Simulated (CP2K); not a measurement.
Worked example: relaxation of the atoms of HfP2O7 (P1, 40 atoms in the cell) in CP2K.

Method of the run: LDA (Pade form), GPW, DZVP-MOLOPT-SR-GTH basis, GTH-PADE potentials (GTH_POTENTIALS) run with CP2K.

Input as run:

```
&GLOBAL
  PROJECT bulk
  RUN_TYPE GEO_OPT
  PRINT_LEVEL LOW
&END GLOBAL
&FORCE_EVAL
  METHOD Quickstep
  STRESS_TENSOR ANALYTICAL
  &DFT
    BASIS_SET_FILE_NAME BASIS_MOLOPT
    POTENTIAL_FILE_NAME GTH_POTENTIALS
    &QS
      METHOD GPW
      EPS_DEFAULT 1E-10
      EXTRAPOLATION USE_GUESS
    &END QS
    &MGRID
      CUTOFF 500
      REL_CUTOFF 50
      NGRIDS 5
    &END MGRID
    &SCF
      SCF_GUESS ATOMIC
      EPS_SCF 1E-7
      MAX_SCF 100
      ADDED_MOS 40
      &DIAGONALIZATION
        ALGORITHM STANDARD
      &END DIAGONALIZATION
      &MIXING
        METHOD BROYDEN_MIXING
        ALPHA 0.2
        NBUFFER 12
      &END MIXING
    &END SCF
    &KPOINTS
      SCHEME MONKHORST-PACK 3 3 3
    &END KPOINTS
    &XC
      &XC_FUNCTIONAL PADE
      &END XC_FUNCTIONAL
    &END XC
    &PRINT
      &MO
        EIGENVALUES T
        OCCUPATION_NUMBERS T
        NDIGITS 8
        FILENAME mo
        &EACH
          QS_SCF 0
        &END EACH
        ADD_LAST NUMERIC
      &END MO
      &MULLIKEN OFF
      &END MULLIKEN
    &END PRINT
  &END DFT
  &SUBSYS
    &CELL
      ABC 8.38818000 8.38818000 8.38818000
      ALPHA_BETA_GAMMA 90.00000000 90.00000000 90.00000000
      PERIODIC XYZ
    &END CELL
    &COORD
      Hf       0.03066719     0.08624727     0.06426185
      Hf       4.20621931     0.04678927     4.23997334
      Hf       4.23841314     4.16632512     0.00386695
      Hf       0.05224159     4.19042437     4.06783950
      P        0.89250235     7.50863739     3.35239485
      P        7.40495109     0.90689647     5.16027413
      P        3.29336723     0.82054854     7.56056022
      P        5.16670786     7.42243206     0.79938517
      P        5.17862746     5.16647299     5.05744343
      P        3.26202060     3.30370986     3.26124889
      P        7.52824056     3.30107597     0.90422064
      P        0.89653707     5.12461597     7.39340896
      O        0.00572913     0.00966318     4.20361897
      O        4.23664324     0.05887664    -0.03061686
      O        4.17053599     4.05716974     4.29126707
      O       -0.01451155     4.14488494    -0.04353465
      O        0.56693192     6.02361078     3.61958355
      O        7.87884132     2.32376912     4.87605742
      O        3.77234070     2.43194309     7.64768825
      O        4.75716336     6.03039681     0.61955097
      O        4.71848546     6.51827853     4.87363324
      O        3.75373571     1.88598161     3.56615085
      O        7.85375228     1.82563705     0.63934708
      O        0.48208548     6.48913799     7.74202172
      O        3.58112375     0.55752038     6.10845722
      O        4.86367647     7.93786894     2.31071711
      O        7.69365547     3.76708131     2.33870847
      O        0.57975745     4.69725498     6.02134597
      O        4.91447529     4.70665813     6.54320820
      O        3.52988035     3.65373183     1.81214885
      O        0.56681449     7.90575899     1.82283540
      O        7.68993951     0.41458580     6.48743519
      O        6.02391275     3.60149864     0.48282364
      O        2.31127912     4.85649619     7.96211079
      O        2.29752250     7.72330769     3.71733940
      O        6.09054006     0.59242360     4.69354740
      O        6.46275716     4.80763504     4.62594706
      O        1.76757407     3.58543527     3.78019203
      O        1.83230565     0.64366699     7.96221983
      O        6.44978065     7.69279988     0.44856631
    &END COORD
    &KIND Hf
      BASIS_SET DZVP-MOLOPT-SR-GTH-q12
      POTENTIAL GTH-PADE-q12
    &END KIND
    &KIND P
      BASIS_SET DZVP-MOLOPT-SR-GTH-q5
      POTENTIAL GTH-PADE-q5
    &END KIND
    &KIND O
      BASIS_SET DZVP-MOLOPT-SR-GTH-q6
      POTENTIAL GTH-PADE-q6
    &END KIND
  &END SUBSYS
  &PRINT
    &FORCES ON
    &END FORCES
    &STRESS_TENSOR ON
    &END STRESS_TENSOR
  &END PRINT
&END FORCE_EVAL
&MOTION
  &GEO_OPT
    OPTIMIZER BFGS
    MAX_ITER 60
    MAX_FORCE 1E-4
    RMS_FORCE 6E-5
  &END GEO_OPT
  &PRINT
    &CELL ON
    &END CELL
    &RESTART OFF
    &END RESTART
    &RESTART_HISTORY OFF
    &END RESTART_HISTORY
  &END PRINT
&END MOTION
```

Log, with long lists cut:

```
 SCF WAVEFUNCTION OPTIMIZATION

  Step     Update method      Time    Convergence         Total energy    Change
     1 NoMix/Diag. 0.20E+00      -     1.22202571      -703.4851192474 -7.03E+02
     2 Broy./Diag. 0.20E+00      -     0.15028939      -661.5866789007  4.19E+01
     3 Broy./Diag. 0.20E+00      -     0.16987739      -687.6949360900 -2.61E+01
     4 Broy./Diag. 0.20E+00      -     0.03050786      -703.2828361824 -1.56E+01
     5 Broy./Diag. 0.20E+00      -     0.02888496      -700.7765249777  2.51E+00
     6 Broy./Diag. 0.20E+00      -     0.00855988      -701.3908585943 -6.14E-01
   [... lines left out ...]
    14 Broy./Diag. 0.20E+00      -     0.00001869      -701.4651889393  4.17E-05
    15 Broy./Diag. 0.20E+00      -     0.00000589      -701.4647690368  4.20E-04
    16 Broy./Diag. 0.20E+00      -     0.00000417      -701.4648265678 -5.75E-05
    17 Broy./Diag. 0.20E+00      -     0.00000237      -701.4648884964 -6.19E-05
    18 Broy./Diag. 0.20E+00      -     0.00000056      -701.4649073921 -1.89E-05
    19 Broy./Diag. 0.20E+00      -     0.00000029      -701.4649078190 -4.27E-07
    20 Broy./Diag. 0.20E+00      -     0.00000018      -701.4649031043  4.71E-06
    21 Broy./Diag. 0.20E+00      -     0.00000004      -701.4649003563  2.75E-06
  *** SCF run converged in    21 steps ***

  Overlap energy of the core charge distribution:               0.00000813353442
  Self energy of the core charge distribution:              -1569.69591645117407
  Core Hamiltonian energy:                                    425.75235922414339
  Hartree energy:                                             578.56934167724455
  Exchange-correlation energy:                               -136.09069294001191

  Total energy:                                              -701.46490035626346

 ENERGY| Total FORCE_EVAL ( QS ) energy [hartree]           -701.464899182553495

 FORCES| Atomic forces [hartree/bohr]
 FORCES|   Atom     x               y               z               |f|
 FORCES|      1 -2.18314404E-02 -5.81253164E-02 -3.18652261E-02   6.97893747E-02
   [... lines left out ...]
 *** WARNING in fm/cp_fm_elpa.F:518 :: Setting real_kernel for ELPA failed ***
  Total energy:                                              -701.58638589193572
 *** WARNING in fm/cp_fm_elpa.F:518 :: Setting real_kernel for ELPA failed ***
  Total energy:                                              -701.64242014739466
 ***                    GEOMETRY OPTIMIZATION COMPLETED                      ***
   [... lines left out ...]
  Core Hamiltonian energy:                                    425.10729048303745
  Hartree energy:                                             578.92969539303681
  Exchange-correlation energy:                               -135.98349213692819

  Total energy:                                              -701.64242014739466

 ENERGY| Total FORCE_EVAL ( QS ) energy [hartree]           -701.642420147394660
```

The run converged.  The full log also holds: “WARNING in fm/cp_fm_elpa.F:518 :: Setting real_kernel for ELPA failed”.

Summary of the result:
Free energy E − TS: -19092.6629 eV
Top of the valence band (on the code's own zero): 0.86 eV
Gap on the k-point mesh: 4.93 eV
Pressure: -3.93 GPa
Largest force (vector length): 0.006 eV/Å
Relaxation steps: 35

The starting cell comes from a database of computed structures (which also holds hypothetical and non-ambient phases and stackings), without a prior relaxation at this level. For this run, on top of that: atoms moved at random. Spin-orbit coupling is off. Values carry the incompleteness of an atom-centred basis.

Cost on one core of a shared machine: roughly 50 min.
